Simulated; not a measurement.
Consider a (111) superlattice of 7 double layers of GaP and 5 of GaAs (both in the zinc blende type), in-plane lattice that of GaP; the cell holds Ga12P7As5. Offsets are the edge of GaAs less that of GaP.

Methods: PBE (plane waves to 420 eV, PAW); r2SCAN (plane waves to 500 eV, PAW); HSE06 (plane waves to 420 eV, PAW); HSE06 with spin-orbit coupling (plane waves to 420 eV, PAW). Geometries and values that name no level are of the first. Values not marked SOC have no spin–orbit coupling; PBE gaps are too small against experiment. Its k-point mesh 9×9×1, Fermi–Dirac width 0.01 eV. HSE06 ran on meshes of its own (6×6×1, 6×6×2); its edges and gaps are taken over the mesh and over extra points off it, mostly where PBE has its edges.

Problem. Predict its period, gap and band alignment.

Solution. 
- period: 39.14 Å
- in-plane lattice vector: 3.894 Å
- strain of bulk GaAs held on this lattice, in plane and along the normal: -4.16 %, then +1.83 %
- PBE gap of the superlattice over the mesh and listed points off it: 0.71 eV
- slope of the mean potential energy in GaP: -0.4 MV/cm × e
- slope of the mean potential energy in GaAs: +0.5 MV/cm × e
- HSE06 gap of the superlattice over the mesh and listed points off it: 1.58 eV
- r2SCAN gap of the superlattice over the mesh and listed points off it: 1.19 eV
- HSE06+SOC gap of the superlattice over the mesh and listed points off it: 1.46 eV
- valence offset, GaAs less GaP (PBE): +0.66 eV
- conduction offset, GaAs less GaP (PBE): -0.58 eV
- alignment (PBE): type I (straddling)
- valence offset, GaAs less GaP (HSE06 edges on the PBE line-up): +0.70 eV
- conduction offset, GaAs less GaP (HSE06 edges on the PBE line-up): -0.45 eV
- alignment (HSE06 edges on the PBE line-up): type I (straddling)
